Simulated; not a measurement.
```xyz
28
Lattice="3.0078 0.0000 0.0000 0.0000 4.2536 0.0000 0.0000 0.0000 21.1775" Properties=species:S:1:pos:R:3 pbc="T T T"
Mg     0.0000     0.0000    -0.0193
O      0.0000     2.1268     0.0077
Mg     1.5039     2.1268     1.5215
O      1.5039     0.0000     1.5173
Mg     0.0000     0.0000     3.0125
O      0.0000     2.1268     3.0142
Mg     1.5039     2.1268     4.5200
O      1.5039     0.0000     4.5200
Mg     0.0000     0.0000     6.0274
O      0.0000     2.1268     6.0257
Mg     1.5039     2.1268     7.5184
O      1.5039     0.0000     7.5226
Mg     0.0000     0.0000     9.0592
O      0.0000     2.1268     9.0322
Ga     1.5039     2.1268    10.6356
N      1.5039     0.0000    10.6139
Ga     0.0000     0.0000    12.0464
N      0.0000     2.1268    12.0619
Ga     1.5039     2.1268    13.6132
N      1.5039     0.0000    13.6062
Ga     0.0000     0.0000    15.1087
N      0.0000     2.1268    15.1087
Ga     1.5039     2.1268    16.6043
N      1.5039     0.0000    16.6112
Ga     0.0000     0.0000    18.1710
N      0.0000     2.1268    18.1556
Ga     1.5039     2.1268    19.5819
N      1.5039     0.0000    19.6036
```

Methods: PBE (plane waves to 420 eV, PAW); HSE06 (plane waves to 420 eV, PAW). Geometries and values that name no level are of the first. Scalar-relativistic, without spin–orbit coupling; PBE gaps are too small against experiment. Its k-point mesh 8×6×1, Fermi–Dirac width 0.01 eV. HSE06 ran on meshes of its own (7×5×7); its edges and gaps are taken over the mesh and over extra points off it, mostly where PBE has its edges.

Q: This cell holds two materials in layers. Name them, and give its gap and band alignment.

A: A (110) superlattice of 7 layers of MgO and 7 of GaN (both in the rock salt type), in-plane lattice that of MgO; the cell holds Mg7O7Ga7N7 (GaN held in this type, which need not be the stable form). Offsets are the edge of GaN less that of MgO.
The strain of bulk GaN held on this lattice, in plane and along the normal comes out as -0.34 %, then +0.15 % and the PBE gap of the superlattice over the mesh and listed points off it comes out as 0.79 eV. The valence offset, GaN less MgO (PBE) is +1.96 eV and the conduction offset, GaN less MgO (PBE) comes out as -2.10 eV. The alignment (PBE) is type I (straddling) and the valence offset, GaN less MgO (HSE06 edges on the PBE line-up) is +2.45 eV. The conduction offset, GaN less MgO (HSE06 edges on the PBE line-up) is -2.10 eV and the alignment (HSE06 edges on the PBE line-up) is type I (straddling).
